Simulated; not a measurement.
**Tl3VSe4 under a change: isotropic strain −0.86 %**

Base system: Tl3VSe4 (space group I-43m, No. 217; a = 7.6604 Å; a cell from a computed database, its experimental status unchecked).

Now apply this change: an isotropic linear strain of −0.86 %; the atoms relax in the strained cell.

The values are results of PBEsol (plane waves to 420 eV, PAW, no SOC), not measurements. Settings: 6×6×6 k-points, 0.05 eV Fermi–Dirac smearing.

The volume per atom falls by 0.719 Å³ (28.09 Å³ → 27.38 Å³) and the space group remains I-43m (No. 217). The shortest interatomic distance decreases by 0.004 bohr, from 4.299 bohr to 4.295 bohr and the energy grows by 1.6 meV/atom. The pressure goes from zero to 0.74 GPa and the band gap falls by 0.054 eV (1.52 eV → 1.46 eV). The gap character remains direct at N and the mean gap deformation potential ΔEg/Δln V is +2.1 eV. The width of the top valence band is nearly the same (0.64 eV against 0.65 eV) and the valley order (the lowest conduction-band minima on the path, energy above the VBM, named in the base's zone) becomes N along ⟨110⟩ 1.46 eV; a point along ⟨100⟩, about 0.4 Å⁻¹ from Γ 1.69 eV (base: N along ⟨110⟩ 1.52 eV; a point along ⟨100⟩, about 0.4 Å⁻¹ from Γ 1.73 eV). The largest internal atomic displacement is 0.018 Å.

Final structure:

```xyz
8
Lattice="-3.7972 3.7972 3.7972 3.7972 -3.7972 3.7972 3.7972 3.7972 -3.7972" Properties=species:S:1:pos:R:3 pbc="T T T"
V      0.0000     0.0000     0.0000
Tl     0.0000     0.0000     3.7972
Tl     3.7972     0.0000     0.0000
Tl     0.0000     3.7972     0.0000
Se     2.4850     2.4850     2.4850
Se    -1.3123     1.3123     1.3123
Se     1.3123     1.3123    -1.3123
Se     1.3123    -1.3123     1.3123
```

Spin-orbit coupling, missing from the scalar runs, can matter with Tl. Whether these cells are dynamically stable was not tested. Seeded moments were not kept for the base. All final runs are without spin polarisation.

The program is a code for electronic structure.
